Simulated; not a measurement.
For SnGe (model structure, from the CsCl type, Pm-3m, No. 221), PBE (plane waves, PAW) gives:

```
Quantity                    Result
-------------------  -------------
lattice parameter a        3.596 Å
formation enthalpy   0.204 eV/atom
```

Question: What does PBE-D3(BJ) (PAW) give for the same quantities?

Answer: 
- lattice constant a: 3.543 Å (drops by 1.5 %)
- formation enthalpy: 0.166 eV/atom (drops by 0.038 eV/atom)

Changes are worked out from the printed values.

Unless a cell is named, each level is at its own relaxed cell (PBE 23.25, PBE-D3(BJ) 22.24 Å³/atom). In the PBE-D3(BJ) cell an interatomic distance lies near a switch of the dispersion term, which can move the relaxed cell.

Formation enthalpies are static-lattice 0 K values relative to β-Sn and diamond Ge.

Levels without +SOC leave out spin–orbit coupling, which shifts energies and cells of such heavy elements.

The program's density-functional and Hartree–Fock values are scalar-relativistic unless marked +SOC, with PAW data made under PBE.

A model structure was made by putting elements into a prototype or built by hand; it is no filed structure, need not be a known phase, and can be a saddle point held by its symmetry.
